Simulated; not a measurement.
**Pt-slab (2×2) on GaN-ML (√3×√3), twisted by 210.0° (the planes next to the gap being Ga/N below and Pt above; GaN-ML a predicted or substrate-bound sheet, here free; layers strained to one cell); the local minimum reached from a spacing of 2.1 Å, and another start can end elsewhere**

Level of theory: PBE+D3(BJ) (plane waves to 420 eV, PAW). Spin–orbit coupling is left out. Its k-point mesh 9×9×1, Fermi–Dirac width 0.05 eV. A dipole correction is on.

gap between facing atomic planes: 2.45 Å
step of the vacuum level across the stack (top less bottom): +0.59 eV
in-plane strain of Pt-slab against the same thin slab relaxed alone: +2.6 %
interaction energy of the frozen layers: -99.1 meV/Å²
interaction energy without the D3 term at this geometry: -45.4 meV/Å²
work functions of the lower and upper faces: 5.12 and 5.72 eV
estimate of the barrier from a rigid shift of the sheet's edges: withheld, since binding this strong or this close can mix the sheet's bands with the metal's
work function of the free Pt-slab face: 5.68 eV
electron barrier by the Schottky–Mott rule, from the layers frozen as in the stack: 3.07 eV (more than the frozen sheet's PBE gap of 2.07 eV, so the rule puts the metal's Fermi level inside the sheet's valence band, and this is no real barrier height)

```
CELL_PARAMETERS angstrom
      5.55477     0.00000     0.00000
     -2.77738     4.81057     0.00000
      0.00000     0.00000    27.90700
ATOMIC_POSITIONS crystal
  Ga 0.33651 0.33333 0.33101
  Ga 0.66667 0.00318 0.33101
  Ga 0.99682 0.66349 0.33101
  N  0.33062 0.99728 0.32121
  N  0.66666 0.66938 0.32121
  N  0.00272 0.33334 0.32121
  Pt 0.16303 0.33345 0.41893
  Pt 0.17041 0.83697 0.41893
  Pt 0.66667 0.33333 0.42052
  Pt 0.66655 0.82959 0.41893
  Pt 0.00000 0.00000 0.50253
  Pt 0.00096 0.50306 0.50256
  Pt 0.50210 0.99904 0.50256
  Pt 0.49694 0.49790 0.50256
  Pt 0.83333 0.16667 0.58369
  Pt 0.83333 0.66667 0.58369
  Pt 0.33333 0.16667 0.58369
  Pt 0.33333 0.66667 0.58371
  Pt 0.16667 0.33333 0.66641
  Pt 0.16667 0.83333 0.66641
  Pt 0.66667 0.33333 0.66630
  Pt 0.66667 0.83333 0.66641
```
